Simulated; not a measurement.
We look at the energy of the reaction as written. Reaction: Hf (hcp) + 2 Si (diamond) + 4 As (R-3m) → cell A. Negative: the products are lower in energy.

Cell A: a stack of composition HfSi2As4 on the in-plane vectors of As (R-3m) (0001), but not a cut of that crystal, 7 atoms, hexagonal cell of 3.78 Å (12.4 Å²), symmetry P-6m2, 9.8 Å thick under 16 Å of vacuum, so it may be strained; planes from bottom to top: As | Si | As | Hf | As | Si | As; foreign atoms: Hf bound to 6 As at 2.68 Å; two times Si bound to 4 As at 2.32–2.42 Å; a model cell; spin state with PBE: run without spin, k-point mesh 9×9×1.
```yaml
crystal:
  lattice:
    - [3.78374, 0.00000, 0.00000]
    - [-1.89187, 3.27682, 0.00000]
    - [0.00000, 0.00000, 25.62263]
  atoms:
    - { symbol: Hf, position: [0.33333, 0.66667, 0.50000] }
    - { symbol: As, position: [0.66667, 0.33333, 0.56057] }
    - { symbol: Si, position: [0.66667, 0.33333, 0.65122] }
    - { symbol: As, position: [0.00000, 0.00000, 0.69208] }
    - { symbol: As, position: [0.66667, 0.33333, 0.43943] }
    - { symbol: Si, position: [0.66667, 0.33333, 0.34878] }
    - { symbol: As, position: [0.00000, 0.00000, 0.30792] }
```

Reference: Hf (hcp, P6₃/mmc), 2 atoms in the cell, k-point mesh 24×24×12 on the run's own vectors. Conventional cell: a = 3.1697 Å, b = 3.1697 Å, c = 5.0229 Å, α = 90.00°, β = 90.00°, γ = 120.00°.

Reference: Si (diamond, Fd-3m), 2 atoms in the cell, k-point mesh 10×10×10 on the run's own vectors. Conventional cell: a = b = c = 5.4214 Å, α = β = γ = 90.00°.

Reference: As (R-3m), 2 atoms in the cell, a perfect crystal on lattice vectors that match the other cells', k-point mesh 9×9×8 on the run's own vectors.

Plane-wave PAW calculations with the program, its default PAW set, cutoff 420 eV, 500 eV for r2SCAN. The structures are at rest with PBE+D3(BJ), within the held lattices; other levels are single points on them. HSE06 runs on coarser k-point meshes, mended by the PBE difference between the two meshes. Some cells are metallic or hold partly filled levels, where a hybrid on a coarse mesh is less sure. Neutral cells; Fermi-Dirac smearing of at most 0.10 eV in the solids, energies taken to zero width. The lattices are those relaxed with PBE+D3(BJ) or held as stated, so at other levels the solids can be strained, which adds to the spread. A dispersion term (D3(BJ), or D4 for r2SCAN) was computed beside these levels and is taken off wherever the name lacks it. Nuclei at rest; no vibrational terms. Cells are local rest points, mostly with their start's symmetry. The runs are scalar-relativistic, without spin-orbit coupling. Values are for these cell sizes. The state moves with the level: A is free of partly filled levels with r2SCAN but metallic or partly filled with PBE. The state moves with the level: A is free of partly filled levels with r2SCAN+D4 but metallic or partly filled with PBE. The state moves with the level: A is free of partly filled levels with HSE06 but metallic or partly filled with PBE; As (R-3m), a semimetal, is metallic or partly filled with PBE and shows no partly filled levels with HSE06, but the coarser k-point mesh there can miss its small pockets, so this needn't be an effect of the level. Cell A has symmetry P-6m2 and got no random move, so less symmetric positions, which may lie lower, weren't tried.

Q: Predict the value from PBE+D3(BJ).

A: -1.12 eV, for Hf (hcp) + 2 Si (diamond) + 4 As (R-3m) → cell A.

Q: List the value at the remaining levels and say how far they part.

A: 
| Level | value (eV) | less PBE+D3(BJ) |
|---|---|---|
| PBE | -1.73 | -0.61 |
| r2SCAN | -2.38 | -1.26 |
| r2SCAN+D4 | -2.13 | -1.01 |
| HSE06 | -2.39 | -1.27 |

The levels span 1.27 eV, from HSE06 (-2.39) to PBE+D3(BJ) (-1.12).
